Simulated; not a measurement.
The reference is ZrO2 (space group P4_2/nmc, No. 137; a = 3.601 Å, c = 5.228 Å).

The other end (x = 1) is HfO₂ (space group P4_2/nmc, No. 137): 11.09 Å³/atom, gap 5.26 eV; this end may not be an ambient phase.

Computed with r2SCAN, without spin-orbit coupling.

Before the change:

- Volume per atom: 11.30 Å³

One thing is altered: a fraction x = 0.75 of the Zr sites is given to Hf, ordered in a cell of 12 atoms (starting symmetry P-4m2) and fully relaxed.

Starting sites, in the reference's tetragonal cell doubled along c (the lattice lengths are relaxed too):

```
ATOMIC_POSITIONS crystal
  Zr 0.00000 0.00000 0.00000
  Hf 0.00000 0.00000 0.50000
  Hf 0.50000 0.50000 0.25000
  Hf 0.50000 0.50000 0.75000
  O  0.00000 0.50000 0.09840
  O  0.00000 0.50000 0.59840
  O  0.00000 0.50000 0.34840
  O  0.00000 0.50000 0.84840
  O  0.50000 0.00000 0.15160
  O  0.50000 0.00000 0.65160
  O  0.50000 0.00000 0.40160
  O  0.50000 0.00000 0.90160
```

Question: Predict the new volume per atom and gap character.

Answer: The volume per atom falls by 0.16 Å³ (11.30 Å³ → 11.14 Å³); the gap character (in this cell's own zone, which can be folded) comes out as direct at Γ.

These are small ordered cells, not random alloys; other orderings at the same x differ. Spin-orbit coupling, missing from the scalar runs, can matter with Hf. Whether these cells are dynamically stable was not tested. This is not the structure that ZrO2 has at room temperature and ambient pressure. This is not the structure that HfO2 has at room temperature and ambient pressure. k-point labels follow each cell's own Brillouin zone.
